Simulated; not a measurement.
Given:

End structure of a 2x2 cell of the (100) surface of cubic SrVO3 (cut with top plane O + Sr):

```xyz
48
Lattice="7.7170 0.0000 0.0000 0.0000 7.7170 0.0000 0.0000 0.0000 27.0000" Properties=species:S:1:pos:R:3 pbc="T T T"
O      1.9293     1.9293     9.6090
O      1.9293     5.7878     9.6090
O      5.7878     1.9293     9.6090
O      5.7878     5.7878     9.6090
Sr     0.0000     0.0000     9.7919
Sr     0.0000     3.8585     9.7919
Sr     3.8585     0.0000     9.7919
Sr     3.8585     3.8585     9.7919
O      0.0000     1.9293    11.5591
O      0.0000     5.7878    11.5591
O      3.8585     1.9293    11.5591
O      3.8585     5.7878    11.5591
O      1.9293     0.0000    11.5591
O      1.9293     3.8585    11.5591
O      5.7878     0.0000    11.5591
O      5.7878     3.8585    11.5591
V      1.9293     1.9293    11.5460
V      1.9293     5.7878    11.5460
V      5.7878     1.9293    11.5460
V      5.7878     5.7878    11.5460
O      1.9293     1.9293    13.5000
O      1.9293     5.7878    13.5000
O      5.7878     1.9293    13.5000
O      5.7878     5.7878    13.5000
Sr     0.0000     0.0000    13.5000
Sr     0.0000     3.8585    13.5000
Sr     3.8585     0.0000    13.5000
Sr     3.8585     3.8585    13.5000
O      0.0000     1.9293    15.4409
O      0.0000     5.7878    15.4409
O      3.8585     1.9293    15.4409
O      3.8585     5.7878    15.4409
O      1.9293     0.0000    15.4409
O      1.9293     3.8585    15.4409
O      5.7878     0.0000    15.4409
O      5.7878     3.8585    15.4409
V      1.9293     1.9293    15.4540
V      1.9293     5.7878    15.4540
V      5.7878     1.9293    15.4540
V      5.7878     5.7878    15.4540
O      1.9293     1.9293    17.3910
O      1.9293     5.7878    17.3910
O      5.7878     1.9293    17.3910
O      5.7878     5.7878    17.3910
Sr     0.0000     0.0000    17.2081
Sr     0.0000     3.8585    17.2081
Sr     3.8585     0.0000    17.2081
Sr     3.8585     3.8585    17.2081
```

Slab: 48 atoms, 7.8 Å thick at the start (thin: gaps and levels are the slab's own); k 4x4x1, smearing 0.1 eV, dipole-corrected; single point; on the structure that PBE left under its start's symmetry; no spin, no spin-orbit, no U.

Task: What is the computed work function of the top face (r2SCAN, at the PBE geometry run with an electronic-structure code)?

Result: 1.71 eV
